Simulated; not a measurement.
The starting structures come from a database of crystals and need not be the phases stable at ambient conditions.

 Where the default PAW files enter, the runs use the earlier of the program's two default sets.

By LDA and PBEsol, the system below comes out a metal.

```
Rh3Si2
1.0
    3.96948     0.00000     0.00000
   -1.98474     3.43767     0.00000
    0.00000     0.00000     5.06209
Si Rh
2 3
Cartesian
  0.00000   2.29178   1.00791
  1.98474   1.14589   4.05418
  0.00000   2.29178   3.41003
  1.98474   1.14589   1.65206
  0.00000   0.00000   0.00000
```

Space group of this cell: P-3m1. The cell is taken as given; by PBEsol its mean pressure is -2.4 GPa.

The current runs along the normal of the first two printed vectors, the (001) plane. All runs by the program, plane waves and PAW, without spin-orbit coupling; the base is PBEsol.

| run | mean pressure (GPa) | G/A, both spins (10¹⁵ S/m²) |
|---|---|---|
| base | -2.4 | 0.48 |
| all lengths scaled by 0.98 | 13.4 | 0.49 |
| all lengths scaled by 1.02 | -14.1 | 0.48 |
| lda in place of pbesol | -7.0 | 0.48 |
| lengths across the current scaled by 0.98, ions clamped | 8.0 | 0.49 |
| lengths across the current scaled by 1.02, ions clamped | -10.7 | 0.46 |
| lengths along the current scaled by 0.97, ions clamped | 4.7 | ? |
| lengths along the current scaled by 1.03, ions clamped | -8.1 | 0.49 |

Fill in the missing entries.


- lengths along the current scaled by 0.97, ions clamped, G/A, both spins (10¹⁵ S/m²): 0.47
